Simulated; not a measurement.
Take Cd in the hcp (Mg type) structure (space group P6_3/mmc, No. 194; a = 2.9620 Å, c = 5.7980 Å; close-packed planes stacked along the Cartesian z axis) as the base.

The other end (x = 1) is Hg in the hcp (Mg type) structure (space group P6_3/mmc, No. 194; a model cell, its experimental status unchecked): 28.02 Å³/atom, gap zero; this end may not be an ambient phase.

Computed with Kohn–Sham DFT with the r2SCAN functional, run with PAW and 500 eV plane waves, no SOC.

Base values:

The volume per atom comes out as 22.03 Å³ and the band gap comes out as zero.

Modification: a fraction x = 0.25 of the Cd sites is given to Hg, ordered in a cell of 4 atoms (starting symmetry Pmm2) and fully relaxed.

Tabulated Pauling electronegativity and covalent radius: Cd 1.69, 1.44 Å; Hg 2.00, 1.32 Å.

Starting cell:

```
CELL_PARAMETERS angstrom
     -3.02771     0.00000     0.00000
      0.00000    -5.24415     0.00000
      0.00000     0.00000     5.92653
ATOMIC_POSITIONS crystal
  Cd 0.00000 0.66667 0.75000
  Cd 0.50000 0.16667 0.75000
  Hg 0.50000 0.83333 0.25000
  Cd 0.00000 0.33333 0.25000
```

Task: Estimate the effect on the volume per atom, mixing energy and band gap.

Result: The volume per atom grows by 0.62 Å³ (22.03 Å³ → 22.65 Å³); the mixing energy is +0.01 eV/atom (to 0.01 eV only: unlike meshes or grids) (against an end that may be hypothetical); the band gap remains zero.

These are small ordered cells, not random alloys; other orderings at the same x differ. With Hg present, leaving out spin-orbit coupling can change the band edges. Stability against distortions was not tested. The Hg end changed its c/a ratio markedly on relaxing but kept the hcp symmetry. No dispersion term is included.
